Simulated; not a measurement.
This concerns the energy of the reaction as written. Reaction: 2 cell B + Ga (Cmce) → cell A. A negative value means that the right-hand side lies lower.

Cell A: a cell of composition Ga25As24, 5.13 g/cm³, strained in plane, with a, b and their angle held at those of GaAs (zinc blende, F-43m); spin state with PBE: no moments, k-point mesh 3×3×1.
```
CELL_PARAMETERS angstrom
      8.12724     0.00000     0.00000
      0.00000     7.03840    -0.00060
      0.00000    -0.00166    20.04763
ATOMIC_POSITIONS crystal
  Ga 0.00000 0.00034 0.06226
  Ga 0.00000 0.66151 0.39154
  As 0.00000 0.33293 0.10373
  Ga 0.24979 0.83457 0.22747
  Ga 0.25214 0.16584 0.39323
  As 0.25669 0.50408 0.43623
  Ga 0.25013 0.50000 0.06212
  As 0.24994 0.83294 0.10376
  As 0.24985 0.16670 0.26959
  Ga 0.00000 0.33234 0.22731
  As 0.00000 0.66524 0.26840
  As 0.00000 0.99225 0.43586
  Ga 0.00000 0.98228 0.56545
  Ga 0.00000 0.33196 0.89624
  As 0.00000 0.65657 0.60741
  Ga 0.24981 0.16649 0.73010
  Ga 0.24945 0.83274 0.89629
  As 0.25006 0.49958 0.93729
  Ga 0.26285 0.50596 0.56525
  As 0.25047 0.16645 0.60478
  As 0.24930 0.83444 0.77208
  Ga 0.00000 0.66390 0.73252
  As 0.00000 0.33133 0.77211
  As 0.00000 0.99982 0.93784
  Ga 0.50000 0.00034 0.06226
  Ga 0.50000 0.67950 0.39117
  As 0.50000 0.33304 0.10397
  Ga 0.75021 0.83457 0.22747
  Ga 0.74786 0.16584 0.39323
  As 0.74331 0.50408 0.43623
  Ga 0.74987 0.50000 0.06212
  As 0.75006 0.83294 0.10376
  As 0.75015 0.16670 0.26959
  Ga 0.50000 0.33259 0.22768
  As 0.50000 0.66682 0.26831
  As 0.50000 0.00415 0.43746
  Ga 0.50000 0.00587 0.56235
  Ga 0.50000 0.33184 0.89585
  As 0.50000 0.67954 0.60878
  Ga 0.75019 0.16649 0.73010
  Ga 0.75055 0.83274 0.89629
  As 0.74994 0.49958 0.93729
  Ga 0.73715 0.50596 0.56525
  As 0.74953 0.16645 0.60478
  As 0.75070 0.83444 0.77208
  Ga 0.50000 0.66664 0.73310
  As 0.50000 0.33208 0.77146
  As 0.50000 0.99933 0.93749
  Ga 0.00000 0.33153 0.50225
```

Cell B: a cell of composition Ga12As12, 5.06 g/cm³, strained in plane, with a, b and their angle held at those of GaAs (zinc blende, F-43m); spin state with PBE: run without spin, k-point mesh 7×4×2.
```yaml
crystal:
  lattice:
    - [4.06362, 0.00000, 0.00000]
    - [0.00000, 7.03840, 0.00000]
    - [0.00000, 0.00000, 19.93142]
  atoms:
    - { symbol: Ga, position: [0.00000, 0.99994, 0.06266] }
    - { symbol: Ga, position: [0.00000, 0.66681, 0.39549] }
    - { symbol: As, position: [0.00000, 0.33327, 0.10453] }
    - { symbol: Ga, position: [0.50000, 0.83337, 0.22925] }
    - { symbol: Ga, position: [0.50000, 0.16681, 0.39549] }
    - { symbol: As, position: [0.50000, 0.50013, 0.43717] }
    - { symbol: Ga, position: [0.50000, 0.49994, 0.06266] }
    - { symbol: As, position: [0.50000, 0.83327, 0.10453] }
    - { symbol: As, position: [0.50000, 0.16670, 0.27080] }
    - { symbol: Ga, position: [0.00000, 0.33337, 0.22925] }
    - { symbol: As, position: [0.00000, 0.66670, 0.27080] }
    - { symbol: As, position: [0.00000, 0.00013, 0.43717] }
    - { symbol: Ga, position: [0.00000, 0.00006, 0.56266] }
    - { symbol: Ga, position: [0.00000, 0.33319, 0.89549] }
    - { symbol: As, position: [0.00000, 0.66673, 0.60453] }
    - { symbol: Ga, position: [0.50000, 0.16663, 0.72925] }
    - { symbol: Ga, position: [0.50000, 0.83319, 0.89549] }
    - { symbol: As, position: [0.50000, 0.49987, 0.93717] }
    - { symbol: Ga, position: [0.50000, 0.50006, 0.56266] }
    - { symbol: As, position: [0.50000, 0.16673, 0.60453] }
    - { symbol: As, position: [0.50000, 0.83330, 0.77080] }
    - { symbol: Ga, position: [0.00000, 0.66663, 0.72925] }
    - { symbol: As, position: [0.00000, 0.33330, 0.77080] }
    - { symbol: As, position: [0.00000, 0.99987, 0.93717] }
```

Reference: Ga (Cmce), 4 atoms in the cell, k-point mesh 16×16×14 on the run's own vectors. Conventional cell: a = 4.593 Å, b = 7.736 Å, c = 4.577 Å, α = β = γ = 90.00°.

Computed with an electronic-structure code (plane waves, PAW), its PAW set soft_1, cutoff 420 eV, 500 eV for r2SCAN. The structures are at rest with PBE, within the held lattices; other levels are single points on them. Neutral cells; Fermi-Dirac smearing of at most 0.10 eV in the solids, energies taken to zero width. The lattices are those relaxed with PBE or held as stated, so at other levels the solids can be strained, which adds to the spread. Larger cells are relaxed from a start prepared with the learned potential CHGNet, on a coarser mesh till forces fall under 0.03 eV/Å, which some starts already meet. A dispersion term (D3(BJ), or D4 for r2SCAN) was computed beside these levels and is taken off wherever the name lacks it. Space groups of crystals are read within 0.01 Å. Nuclei at rest; no vibrational terms. No structure search was made; lower ones may exist. No correction for cell size. The cells' k-point meshes differ in density, so the last digit is unsettled. Cell A has symmetry Pm within 0.02 Å and got no random move, so less symmetric positions, which may lie lower, weren't tried. Cell B has symmetry P6₃mc within 0.02 Å and got no random move, so less symmetric positions, which may lie lower, weren't tried.

Question: What is the computed value (r2SCAN)?

Answer: 2.60 eV, for 2 cell B + Ga (Cmce) → cell A.

Question: List the value at the remaining levels and say how far they part.

Answer: 
| Functional | value (eV) | less r2SCAN |
|---|---|---|
| PBE | 2.07 | -0.53 |

The levels shown span 0.53 eV, from PBE (2.07) to r2SCAN (2.60).

The program is a quantum-chemistry and plane-wave code.
